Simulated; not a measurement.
Data:

Host crystal: hexagonal WC, a metal or without a clear band gap (PBE).

End structure of N on the 1x1 (0001) surface of hexagonal WC (cut with top plane W), one in a 2x2 cell, started at the site 'over C at depth 1.4 Å':

```xyz
29
Lattice="5.8441 0.0000 0.0000 -2.9221 5.0611 0.0000 0.0000 0.0000 28.0000" Properties=species:S:1:pos:R:3 pbc="T T T"
W      0.0000     0.0000     9.7753
W     -1.4610     2.5306     9.7753
W      2.9221     0.0000     9.7753
W      1.4610     2.5306     9.7753
C      1.4610     0.8435    11.1335
C      0.0000     3.3741    11.1335
C      4.3831     0.8435    11.1335
C      2.9221     3.3741    11.1335
W      0.0000     0.0000    12.5749
W     -1.4610     2.5306    12.5749
W      2.9221     0.0000    12.5749
W      1.4610     2.5306    12.5749
C      1.4610     0.8435    13.9975
C      0.0008     3.3746    13.9940
C      4.3831     0.8426    13.9940
C      2.9212     3.3746    13.9940
W     -0.0059    -0.0034    15.4241
W     -1.4610     2.5306    15.4287
W      2.9280    -0.0034    15.4241
W      1.4610     2.5374    15.4241
C      1.4610     0.8435    16.8297
C     -0.0025     3.3727    16.8565
C      4.3831     0.8464    16.8565
C      2.9245     3.3727    16.8565
W      0.0219     0.0126    18.2578
W     -1.4610     2.5306    18.2084
W      2.9002     0.0126    18.2578
W      1.4610     2.5053    18.2578
N      1.4610     0.8435    19.3990
```

Set-up: 29 atoms, 8.4 Å thick at the start under the adsorbate (thin: gaps and levels are the slab's own); mesh 6x6x1; 0.1 eV smearing; dipole correction on; single point; on the structure that PBE left under its start's symmetry; no spin, no spin-orbit, no U, no dispersion correction. At the end it is bonded to 3 W. In PBE it is, or lies within 0.03 eV of, the lowest of the starts that converged; the order may differ at this level.

A negative adsorption energy means that the adsorbate is more stable on the surface than in its reference.

### Question
Estimate the change of the step from the bottom to the top vacuum level, against the clean slab that r2SCAN, at the PBE geometry returns for this input.

### Answer
0.26 eV

### Question
What adsorption energy against ½ N2(g) at the same level does r2SCAN, at the PBE geometry give?

### Answer
-2.12 eV

### Question
What change of the work function does r2SCAN, at the PBE geometry give?

### Answer
0.27 eV

### Question
Estimate the work function of the top face that r2SCAN, at the PBE geometry returns for this input.

### Answer
5.34 eV
